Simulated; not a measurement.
The reference is Rh in the fcc (Cu type) structure (space group Fm-3m, No. 225; a = 3.802 Å; relaxed with 0.1 eV smearing). Axes: x, y, z lie along the cube axes.

Computed with r2SCAN, without spin-orbit coupling.

Base values:

```
Item                            Result
-----------------------------  -------
Shortest interatomic distance  2.688 Å
Pressure                       0.0 GPa
```

One thing is altered: tensor shear ε_xy = +0.86 % (engineering shear γ = 0.0172), atoms relaxed at fixed cell.

### Question
How does this affect the shortest interatomic distance?

### Answer
The shortest interatomic distance falls by 0.023 Å, from 2.688 Å to 2.665 Å.

### Question
Predict the new energy relative to the base.

### Answer
The energy rises by 2.5 meV/atom.

### Question
What does the calculation give for the pressure after the change?

### Answer
The pressure (mean of the normal stresses, compression positive) is nearly the same (0.1 GPa after the change, 0.0 GPa before).

The cells carry an imposed strain or load. No phonon test of stability was made. All final runs are without spin polarisation.
